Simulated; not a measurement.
Starting structure for the (100) surface of germanium, 1 pair of surface atoms bonded, Si on one of 2 atoms under the surface, Cl on every dangling bond (bottom of the slab: built like the top, H on every dangling bond, free).

```xyz
24
Lattice="8.1459 0.0000 0.0000 0.0000 4.0729 0.0000 0.0000 0.0000 33.0000" Properties=species:S:1:pos:R:3 pbc="T T T"
Ge     2.8249     0.0000     9.7076
Ge     5.3209     0.0000     9.7076
Ge     2.0365     2.0365    11.1476
Ge     6.1094     2.0365    11.1476
Ge     4.0729     2.0365    12.5876
Ge     0.0000     2.0365    12.5876
Ge     4.0729     0.0000    14.0276
Ge     0.0000     0.0000    14.0276
Ge     6.1094     0.0000    15.4676
Ge     2.0365     0.0000    15.4676
Ge     6.1094     2.0365    16.9076
Ge     2.0365     2.0365    16.9076
Ge     0.0000     2.0365    18.3476
Ge     4.0729     2.0365    18.3476
Ge     0.0000     0.0000    19.7876
Ge     4.0729     0.0000    19.7876
Si     2.0365     0.0000    21.2276
Ge     6.1094     0.0000    21.2276
Ge     2.8249     2.0365    22.6676
Ge     5.3209     2.0365    22.6676
H      2.3913     0.0000     8.1987
H      5.7546     0.0000     8.1987
Cl     2.2118     2.0365    24.8013
Cl     5.9341     2.0365    24.8013
```

Method: PBE (plane waves to 420 eV, PAW).

Set-up: 24 atoms, 16.6 Å thick at the start with caps and adatoms; mesh 4x7x1; 0.025 eV smearing; dipole correction on; 4 atoms held, the rest relaxed; held to the start's symmetry, so lower structures may exist; no spin, no spin-orbit, no U. Held atoms (counted from 1): 9, 10, 11, 12.

Which atoms move most when this structure relaxes, how far, and what energy is gained?

the energy falls by 0.88 eV. In PBE it lies 0.17 eV a 1x1 cell over the lowest computed structure of the same composition (1 pair of surface atoms bonded, Si on one of 2 surface atoms, Cl on every dangling bond). Moves over a fifth of the largest (Å, atoms counted from 1):

| atom | Δx | Δy | Δz |
|---|---|---|---|
| Cl23 | -0.28 | 0.00 | -0.38 |
| Ge19 | -0.09 | 0.00 | -0.27 |
| Cl24 | 0.03 | 0.00 | -0.24 |
| H21 | -0.11 | 0.00 | 0.22 |
| H22 | 0.11 | 0.00 | 0.22 |
| Ge20 | -0.01 | 0.00 | -0.18 |
| Ge1 | -0.02 | 0.00 | 0.17 |
| Ge2 | 0.02 | 0.00 | 0.17 |
| Ge5 | 0.00 | 0.00 | 0.13 |
| Si17 | 0.10 | 0.00 | -0.06 |
| Ge3 | 0.11 | 0.00 | 0.00 |
| Ge4 | -0.11 | 0.00 | 0.00 |
| Ge6 | 0.00 | 0.00 | -0.11 |
| Ge15 | 0.03 | 0.00 | 0.11 |
| Ge16 | -0.01 | 0.00 | -0.11 |

Path of the relaxation:

| step | E − E_final (eV) | largest force component (eV/Å) |
|---|---|---|
| 1 | 0.875 | 1.184 |
| 2 | 0.106 | 0.467 |
| 3 | 0.009 | 0.147 |
| 4 | 0.002 | 0.036 |
| 5 | 0.000 | 0.027 |
| 6 | 0.000 | 0.017 |
